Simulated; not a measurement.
**The (111) surface of rock-salt SnTe in its 1x1 cell (cut with top plane Te, bottom plane Te), relaxed from an ideal cut (the real face may reconstruct), outermost plane spacing 1.85 Å in the ideal cut (one of several cuts of this face), with 1 Te a cell over the bulk's ratio, from a spin-polarised start**

Level of theory: PBE (plane waves to 420 eV, PAW).

Slab: 7 atoms, Sn3Te4, 11.1 Å thick at the start; k 7x7x1, smearing 0.025 eV, dipole-corrected; all atoms relaxed; symmetry of the start imposed; spin-polarised from one start with parallel moments (other orders not tried), no spin-orbit, no U. The slab shows no gap over 0.04 eV on its mesh. The starting moment vanished.

The work function of the top face is 5.15 eV and the ionisation potential (bulk valence edge below the top vacuum level) is 4.94 eV. The energy released by relaxation comes out as 0.51 eV and the cost is about 2.4 core-minutes (a rough figure).
